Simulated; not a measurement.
The starting structures come from a database of crystals and need not be the phases stable at ambient conditions.

 Where the default PAW files enter, the runs use the earlier of the program's two default sets.

```xyz
12
Lattice="3.3880 0.0000 0.0000 0.0000 6.5892 0.0000 0.0000 0.0000 5.6327" Properties=species:S:1:pos:R:3 pbc="T T T"
Zr     2.5410     5.8748     4.2332
Zr     0.8470     0.7144     1.3995
Zr     0.8470     2.5802     4.2159
Zr     2.5410     4.0090     1.4169
O      0.8470     4.3439     5.5089
O      2.5410     2.2453     0.1238
O      2.5410     1.0493     2.9402
O      0.8470     5.5400     2.6926
O      0.8470     0.5041     4.8483
O      2.5410     6.0851     0.7844
O      2.5410     3.7987     3.6008
O      0.8470     2.7905     2.0320
```

Space group of this cell: Pnma. The cell is taken as given; by r2SCAN its mean pressure is -9.1 GPa.

These are r2SCAN (plane waves, PAW) values and carry that method's errors.

The current runs along the normal of the first two printed vectors; no spin-orbit coupling. Scaled by the factor s: all lengths (ions clamped). Meshes 10×6×6 and 10×6 across the current in all rows.

```tsv
s	mean pressure (GPa)	band gap (eV)
0.98	7.6	?
1.00	-9.1	3.37
1.02	-21.7	3.21
```

Take the slope of the band gap against ln s from the two given rows, extrapolate to s = 0.98, and say what the run there gives.

Slope = (3.21 − 3.37) / ln 1.02 = -8.08 eV. The line gives 3.37 + (-8.08) × ln 0.98 = 3.53 eV. The run gives 3.52 eV, 0.01 eV under the line, a small part of the predicted step.
